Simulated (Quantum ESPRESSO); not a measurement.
Output of a Quantum ESPRESSO run (abridged):

```
     Message from routine setup:
     using ibrav=0 with symmetry is DISCOURAGED, use correct ibrav instead
     G-vector sticks info
     --------------------
     sticks:   dense  smooth     PW     G-vecs:    dense   smooth      PW
     Sum        2779    1379    385               102521    36207    5325

     bravais-lattice index     =            0
     lattice parameter (alat)  =       9.6500  a.u.
     unit-cell volume          =    1060.1833 (a.u.)^3
     number of atoms/cell      =           12
     number of atomic types    =            3
     number of electrons       =       100.00
     number of Kohn-Sham states=           60
     kinetic-energy cutoff     =      40.0000  Ry
     charge density cutoff     =     320.0000  Ry
     scf convergence threshold =      1.0E-10
     mixing beta               =       0.5000
     number of iterations used =            8  plain     mixing
     Exchange-correlation= SLA  PZ   NOGX NOGC
                           (   1   1   0   0   0   0   0)

     crystal axes: (cart. coord. in units of alat)
               a(1) = (   1.000000   0.000000   0.000000 )
               a(2) = (   0.000000   1.170233   0.000000 )
               a(3) = (  -0.021197   0.000000   1.008150 )

     reciprocal axes: (cart. coord. in units 2 pi/alat)
               b(1) = (  1.000000 -0.000000  0.021025 )
               b(2) = (  0.000000  0.854530 -0.000000 )
               b(3) = (  0.000000  0.000000  0.991916 )

     ./cd_lda_v1.uspp.F.UPF
     Pseudo is Ultrasoft + core correction, Zval = 12.0
     Using radial grid of  889 points,  6 beta functions with:
     Q(r) pseudized with  6 coefficients,  rinner =    1.000   1.000   1.000
                                                       1.000   1.000

     ./w_lda_v1.2.uspp.F.UPF
     Pseudo is Ultrasoft + core correction, Zval = 14.0
     Using radial grid of  923 points,  8 beta functions with:
   [... lines left out ...]
        12        O      tau(  12) = (   0.7548323   0.7377737   0.1173689  )

     number of k points=    10  Gaussian smearing, width (Ry)=  0.0015
                       cart. coord. in units 2pi/alat
        k(    1) = (   0.0000000   0.0000000   0.0000000), wk =   0.0740741
        k(    2) = (   0.0000000   0.0000000   0.3306385), wk =   0.1481481
        k(    3) = (   0.0000000   0.2848435   0.0000000), wk =   0.1481481
        k(    4) = (   0.0000000   0.2848435   0.3306385), wk =   0.2962963
        k(    5) = (   0.3333333   0.0000000   0.0070085), wk =   0.1481481
        k(    6) = (   0.3333333   0.0000000   0.3376470), wk =   0.1481481
        k(    7) = (   0.3333333   0.0000000  -0.3236300), wk =   0.1481481
        k(    8) = (   0.3333333   0.2848435   0.0070085), wk =   0.2962963
        k(    9) = (   0.3333333   0.2848435   0.3376470), wk =   0.2962963
        k(   10) = (   0.3333333   0.2848435  -0.3236300), wk =   0.2962963

     Dense  grid:   102521 G-vectors     FFT dimensions: (  60,  72,  60)

     Smooth grid:    36207 G-vectors     FFT dimensions: (  40,  45,  40)

     Initial potential from superposition of free atoms

     starting charge      98.7994, renormalised to     100.0000

     negative rho (up, down):  1.629E-01 0.000E+00
     Self-consistent Calculation

     iteration #  1     ecut=    40.00 Ry     beta= 0.50
     Davidson diagonalization with overlap
     ethr =  1.00E-02,  avg # of iterations =  2.0

     negative rho (up, down):  1.602E-01 0.000E+00

     total energy              =    -804.33420195 Ry
     estimated scf accuracy    <       4.45299297 Ry

     iteration #  2     ecut=    40.00 Ry     beta= 0.50
     Davidson diagonalization with overlap
     ethr =  4.45E-03,  avg # of iterations =  4.5

     negative rho (up, down):  1.643E-01 0.000E+00

     total energy              =    -804.35784839 Ry
     estimated scf accuracy    <      10.14751691 Ry

     iteration #  3     ecut=    40.00 Ry     beta= 0.50
     Davidson diagonalization with overlap
     ethr =  4.45E-03,  avg # of iterations =  2.1

     negative rho (up, down):  1.641E-01 0.000E+00

     total energy              =    -806.19463211 Ry
     estimated scf accuracy    <       0.80812207 Ry

   [... 8 blocks of this kind left out ...]

     iteration # 12     ecut=    40.00 Ry     beta= 0.50
     Davidson diagonalization with overlap
     ethr =  4.13E-12,  avg # of iterations =  5.9

     negative rho (up, down):  1.645E-01 0.000E+00

     total energy              =    -806.23864183 Ry
     estimated scf accuracy    <          3.9E-10 Ry

     iteration # 13     ecut=    40.00 Ry     beta= 0.50
     Davidson diagonalization with overlap
     ethr =  3.91E-13,  avg # of iterations =  2.8

     negative rho (up, down):  1.645E-01 0.000E+00
     End of self-consistent calculation

          k = 0.0000 0.0000 0.0000 (  4533 PWs)   bands (ev):

   -66.9562 -66.9512 -31.2561 -31.2337 -31.2252 -31.1660 -31.1622 -31.1078
   -10.2897  -9.1837  -9.0081  -8.9994  -8.9722  -8.8074  -8.6148  -8.4404
     0.7258   0.9002   0.9009   1.0770   1.1250   1.1262   1.1408   1.4169
     1.4365   1.6207   2.1242   2.4245   2.4844   3.0526   3.1107   3.4918
     3.5103   3.7195   4.5233   4.5589   4.5816   4.9614   5.1027   5.4190
     5.5295   5.5520   5.8271   5.8595   6.2695   6.4460   6.6136   6.7699
     6.9660   6.9689  10.4141  10.8158  10.8196  10.9762  10.9812  11.8783
    11.9896  13.5376  14.8243  14.9602

          k = 0.0000 0.0000 0.3306 (  4530 PWs)   bands (ev):

   -66.9549 -66.9524 -31.2545 -31.2447 -31.2129 -31.1917 -31.1337 -31.1136
    -9.9952  -9.3692  -9.1848  -9.1528  -8.8223  -8.7677  -8.5765  -8.4769
     0.7467   0.8649   0.9899   1.0455   1.1043   1.2108   1.2949   1.2983
     1.4545   1.5173   2.2082   2.3596   2.4881   2.9132   3.0629   3.5156
     3.6358   4.1626   4.1678   4.4179   4.4439   4.8512   5.0670   5.2687
     5.5345   5.6516   5.7948   5.9889   6.3810   6.4721   6.5731   6.8209
     7.0262   7.1828  10.3674  10.5157  10.7716  10.8737  11.2906  11.4575
    12.6238  13.4179  14.1939  14.9117

   [... 8 blocks of this kind left out ...]

     the Fermi energy is     7.4431 ev

!    total energy              =    -806.23864183 Ry
     estimated scf accuracy    <          4.0E-11 Ry
     smearing contrib. (-TS)   =      -0.00000000 Ry
     internal energy E=F+TS    =    -806.23864183 Ry

     The total energy is F=E-TS. E is the sum of the following terms:
     one-electron contribution =    -236.32613666 Ry
     hartree contribution      =     179.09064177 Ry
     xc contribution           =    -216.84711329 Ry
     ewald contribution        =    -532.15603366 Ry

     convergence has been achieved in  13 iterations

     negative rho (up, down):  1.645E-01 0.000E+00

     Forces acting on atoms (cartesian axes, Ry/au):

     atom    1 type  1   force =     0.00000000    0.00124012    0.00000000
     atom    2 type  1   force =     0.00000000   -0.00124012    0.00000000
     atom    3 type  2   force =     0.00000000    0.00459673    0.00000000
     atom    4 type  2   force =     0.00000000   -0.00459673    0.00000000
     atom    5 type  3   force =     0.01913905    0.00043594   -0.01025441
     atom    6 type  3   force =    -0.01913905   -0.00043594    0.01025441
     atom    7 type  3   force =    -0.01913905    0.00043594    0.01025441
     atom    8 type  3   force =     0.01913905   -0.00043594   -0.01025441
     atom    9 type  3   force =     0.01542595   -0.02152588    0.00744499
     atom   10 type  3   force =    -0.01542595    0.02152588   -0.00744499
     atom   11 type  3   force =    -0.01542595   -0.02152588   -0.00744499
     atom   12 type  3   force =     0.01542595    0.02152588    0.00744499

     Total force =     0.070420     Total SCF correction =     0.000019

     negative rho (up, down):  1.645E-01 0.000E+00
          total   stress  (Ry/bohr**3)                   (kbar)     P=     -134.45
  -0.00095202   0.00000000   0.00000233         -140.05        0.00        0.34
   0.00000000  -0.00085670   0.00000000            0.00     -126.03        0.00
   0.00000233   0.00000000  -0.00093312            0.34        0.00     -137.27

   JOB DONE.
```

### Question
Reconstruct the input of this run.

### Answer
Other spellings and defaults could give the same log, and not every line can be read from it. The input that was run (DFT, LDA (PZ), plane waves, GBRV 1.5 ultrasoft (LDA) pseudopotentials):

```fortran
&CONTROL
    calculation = 'scf'
    prefix = 'CdWO4'
    outdir = './out'
    pseudo_dir = './'
    tprnfor = .true.
    tstress = .true.
/
&SYSTEM
    ibrav = 0
    nat = 12
    ntyp = 3
    ecutwfc = 40
    ecutrho = 320
    occupations = 'smearing'
    smearing = 'gaussian'
    degauss = 0.00147
/
&ELECTRONS
    conv_thr = 1e-10
    mixing_beta = 0.5
/
ATOMIC_SPECIES
Cd   112.4140  cd_lda_v1.uspp.F.UPF
W    183.8400  w_lda_v1.2.uspp.F.UPF
O     15.9990  o_lda_v1.2.uspp.F.UPF
CELL_PARAMETERS {angstrom}
   5.1065650000     0.0000000000     0.0000000000
   0.0000000000     5.9758730000     0.0000000000
  -0.1082430000     0.0000000000     5.1481850000
ATOMIC_POSITIONS {angstrom}
Cd    2.4721002500    4.1263403065    3.8611387500
Cd    2.5262217500    1.8495326935    1.2870462500
W    -0.0811822500    1.0557574829    3.8611387500
W    -0.0270607500    4.9201155171    1.2870462500
O     4.0737921380    0.5729069445    0.2681689567
O     0.9245298620    5.4029660555    4.8800160434
O     0.9786513620    0.5729069445    2.3059235434
O     4.0196706380    5.4029660555    2.8422614567
O     3.8004785244    2.2083838671    3.1734441977
O     1.1978434756    3.7674891329    1.9747408023
O     1.1437219756    2.2083838671    4.5488333023
O     3.8546000244    3.7674891329    0.5993516977
K_POINTS {automatic}
3 3 3  0 0 0
```

The starting cell comes from a database of computed structures (which also holds hypothetical and non-ambient phases and stackings), without a prior relaxation at this level. Its lattice was rescaled by a random factor within 2.5 % of one. With a pressure of about -13 GPa the cell is away from its equilibrium volume at this level.
